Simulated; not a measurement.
## Element substitutions in HfO2

The reference is HfO₂ (space group Pca2_1, No. 29; a = 5.2289 Å, b = 5.0180 Å, c = 5.0422 Å).

Each row replaces one element on all its sites; cell and atoms are relaxed.

Calculations: PBEsol, no SOC, earlier PAW set.

| change | band gap | shortest interatomic distance | density |
|---|---|---|---|
| base | 4.36 eV | 2.030 Å | 10.57 g/cm³ |
| O → Cl | zero | 2.519 Å | 6.59 g/cm³ |
| Hf → Mg | zero | 1.900 Å | 3.32 g/cm³ |
| Hf → W | 0.13 eV | 2.004 Å | 10.96 g/cm³ |

With Hf and W present, leaving out spin-orbit coupling can change the band edges. No phonon test of stability was made. As relaxed here, HfCl2, MgO2 and WO2 are hypothetical phases, not in the database extracts checked. The final runs are not spin-polarised. HfCl2 (to Pbcn), MgO2 (to I4/mmm) and WO2 (to Cmc2_1) changed shape or symmetry markedly on relaxing and may have left the parent's structure type. This is not the structure that HfO2 has at room temperature and ambient pressure. The zero or small gap of HfCl2 and WO2 can change with the level of theory.
